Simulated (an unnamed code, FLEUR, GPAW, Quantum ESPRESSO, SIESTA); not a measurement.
## Ba (Cmcm, 2 atoms in the cell) computed with different codes at matched settings

Self-consistent single point.

```
Ba
1.0
    2.15649    -3.91208     0.00000
    2.15649     3.91208     0.00000
    0.00000     0.00000     7.26927
Ba
2
Cartesian
  2.15649  -1.17049   5.45195
  2.15649   1.17049   1.81732
```

Shared settings, as the unnamed code writes them: kpoints.mp_grid.grid = 4 4 2; scf.occupations.method = gaussian; scf.occupations.width = 0.272 eV. Potentials and cutoffs stand in the table.

```tsv
code	model	pressure (GPa)	largest force (eV/Å)	cutoff
GPAW	PBEsol, GPAW PAW datasets PBEsol (made by gpaw-setup)	-0.38	0.071	550 eV
SIESTA	GGA PBEsol, numerical atomic orbitals DZP, PseudoDojo PBEsol standard norm-conserving potentials (rewritten from UPF to PSML)	6.13	0.098	grid 350 Ry
unnamed code	PBEsol, PAW files made with PBE	-0.43	0.071	default
Quantum ESPRESSO	PBEsol, PseudoDojo standard norm-conserving (PBESOL) pseudopotentials	-0.43	0.071	60 Ry
FLEUR	PBEsol, all-electron FLAPW (FLEUR), scalar-relativistic valence	–	0.071	Kmax 3.8 1/bohr
```

A dash marks a value that a program does not give, or that is left out as unsure.

The spread over the programs that give each value: pressure within 6.56 GPa; largest force within 0.027 eV/Å.

SIESTA uses small atom-centred bases (here without d functions on Ba), whose incompleteness enters pressures, forces and empty levels differently from a plane-wave cutoff. FLEUR treats all electrons, but the usual bases taken here (sphere radii, linearisation, local orbitals, empty states) were not tested for convergence, so the values are no reference for the others. The unnamed code's pressure is given at a fixed set of plane waves, as the other plane-wave codes print theirs. In the pressure, SIESTA (by 6.56) lies more than 1 GPa from the median of the plane-wave programs.

On the base mesh (6 6 3) the same programs gave: the unnamed code pressure -0.39 GPa, largest force 0.047 eV/Å (so the forces in the table are not converged with the k-mesh); Quantum ESPRESSO pressure -0.39 GPa; GPAW pressure -0.33 GPa; SIESTA pressure 5.91 GPa.

The starting cell comes from a database of computed structures (which also holds hypothetical and non-ambient phases and stackings), without a prior relaxation at this level. Its lattice was rescaled by a random factor within 2.5 % of one.

Left out of this page: CP2K (on another mesh); Elk (not drawn, or without a comparable value).

Keys are those of the unnamed code.
